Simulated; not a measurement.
```xyz
32
Lattice="-5.5052 5.4847 5.4893 5.5072 -5.4916 5.4983 5.5048 5.4912 -5.4963" Properties=species:S:1:pos:R:3 pbc="T T T"
Si     5.5388     2.7425    -2.7604
Si     5.5085    -0.0069     0.0379
Si     5.5033    -2.7248     2.7209
Si     2.6963     5.5071    -2.7816
Si    -0.0218    -0.0272     0.0008
Al     2.7889     2.7489     0.0246
Si     2.7128    -0.0128     2.7387
Si     5.4592     2.7161     2.8083
Al     2.7932    -2.7496     5.4575
Si     0.0157     5.4944     0.0114
Si    -0.0112     2.7456     2.7369
Si     2.7975     5.4668     2.7517
Al     0.0092     0.0091     5.4498
Si     2.7331     2.7591     5.5180
Al    -2.7211     5.4943     2.7585
Si    -2.7832     2.7423     5.4716
P      1.4137    -1.4097     4.0151
Si     6.8483     1.3731     1.3838
Si     1.3653     4.1456    -1.3787
Si    -1.4446     1.3891     4.0555
Si     1.3426     1.3486     1.3846
Si     4.1776     4.1270     1.4379
Si     4.0921     1.3650     4.1903
P     -4.1922     4.0647     4.1699
Si    -1.2968     4.1183     1.3595
P      1.4182     6.8798     1.3680
Si     1.3704     4.1262     4.1444
P      4.1817    -4.1481     4.0608
Si     1.3751     1.4119     6.8660
Si     4.1036     4.1206    -4.1378
Si     4.2329     1.3710    -1.3481
Si     4.0747    -1.3768     1.3803
```

The mixing enthalpy is taken against the end members in the zinc blende type, relaxed in the same cell and mesh.

Level of theory: PBE (plane waves to 420 eV, PAW). Scalar-relativistic, without spin–orbit coupling; PBE gaps are too small against experiment. Its k-point mesh 3×3×3, Fermi–Dirac width 0.01 eV.

### Question
Give the composition and order of this alloy cell, and its volume, bond lengths, mixing enthalpy and gap.

### Answer
A 32-atom cell of (Al,Si)(P,Si) started in the zinc blende structure, site fractions Al 0.250, Si 0.750, P 0.250, Si 0.750, short-range order -0.06 among the nearest mixed sites of the first mixed sublattice (0 is random, a negative value favours unlike neighbours), space group P1 at the end.
| Item | Result |
|---|---|
| volume per atom | 20.75 Å³ |
| Si–Si bonds (within 1.22 times the sum of covalent radii) | 2.368 Å on average, from 2.329 to 2.431 (36) |
| P–Si bonds (within 1.22 times the sum of covalent radii) | 2.350 Å on average, from 2.295 to 2.411 (12) |
| Al–Si bonds (within 1.22 times the sum of covalent radii) | 2.428 Å on average, from 2.414 to 2.449 (12) |
| Al–P bonds (within 1.22 times the sum of covalent radii) | 2.442 Å on average, from 2.404 to 2.490 (4) |
| mixing enthalpy per site of the first mixed sublattice | 303 meV |
| departure of the mean lattice parameter from Vegard's line | +0.3 % |
| PBE gap over the mesh and listed points off it | 0.19 eV |
